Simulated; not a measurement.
```
CELL_PARAMETERS angstrom
     -5.78090     5.77854     5.77999
      5.78655    -5.76022     5.76732
      5.78329     5.76261    -5.76167
ATOMIC_POSITIONS crystal
  Mg 0.01156 0.25855 0.76190
  Mg 0.99109 0.49939 0.49924
  Mg 0.00516 0.75908 0.25553
  Zn 0.25024 0.00257 0.74580
  Zn 0.00251 0.99951 0.99959
  Zn 0.24819 0.24183 0.49975
  Zn 0.25011 0.49720 0.24000
  Mg 0.50030 0.74743 0.75008
  Zn 0.25215 0.74398 0.00026
  Mg 0.49194 0.00034 0.50122
  Mg 0.50576 0.25806 0.25580
  Zn 0.75013 0.50331 0.74593
  Zn 0.49309 0.50040 0.00008
  Zn 0.74894 0.74230 0.50075
  Zn 0.74983 0.99710 0.25009
  Zn 0.75125 0.25395 0.99990
  S  0.25856 0.50764 0.00630
  Se 0.24886 0.75565 0.75425
  S  0.24803 0.00531 0.50649
  Se 0.49917 0.25183 0.99384
  Se 0.24460 0.24889 0.25006
  Se 0.49733 0.48986 0.74879
  Se 0.49761 0.74118 0.49096
  Se 0.75766 0.00700 0.00570
  Se 0.49956 0.99504 0.24471
  Se 0.75204 0.25809 0.75366
  S  0.74806 0.50533 0.50656
  Se 0.00205 0.74930 0.99377
  Se 0.74206 0.74572 0.24979
  Se 0.99914 0.99252 0.74795
  Se 0.99983 0.24347 0.49640
  Se 0.00320 0.49817 0.24485
```

The mixing enthalpy is taken against the end members in the zinc blende type (which need not be the stable form of MgS and MgSe), relaxed in the same cell and mesh, weighted by the products of the site fractions.

The numbers are results of PBE (plane waves to 420 eV, PAW), not measurements. Scalar-relativistic, without spin–orbit coupling; PBE gaps are too small against experiment. Its k-point mesh 3×3×3, Fermi–Dirac width 0.01 eV.

Give the composition and order of this alloy cell, and its volume, bond lengths, mixing enthalpy and gap.

A 32-atom cell of (Zn,Mg)(S,Se) started in the zinc blende structure, site fractions Zn 0.625, Mg 0.375, S 0.188, Se 0.812, short-range order -0.24 among the nearest mixed sites of the first mixed sublattice (0 is random, a negative value favours unlike neighbours), space group P1 at the end.
- volume per atom = 24.09 Å³
- Se–Zn bonds (within 1.22 times the sum of covalent radii) = 2.490 Å on average, from 2.476 to 2.510 (33)
- Mg–Se bonds (within 1.22 times the sum of covalent radii) = 2.572 Å on average, from 2.559 to 2.581 (19)
- S–Zn bonds (within 1.22 times the sum of covalent radii) = 2.394 Å on average, from 2.386 to 2.405 (7)
- Mg–S bonds (within 1.22 times the sum of covalent radii) = 2.475 Å on average, from 2.473 to 2.478 (5)
- mixing enthalpy per site of the first mixed sublattice = 31 meV
- departure of the mean lattice parameter from Vegard's line = under 0.15 %, inside the noise of the relaxations
- PBE gap over the mesh and listed points off it = 1.68 eV
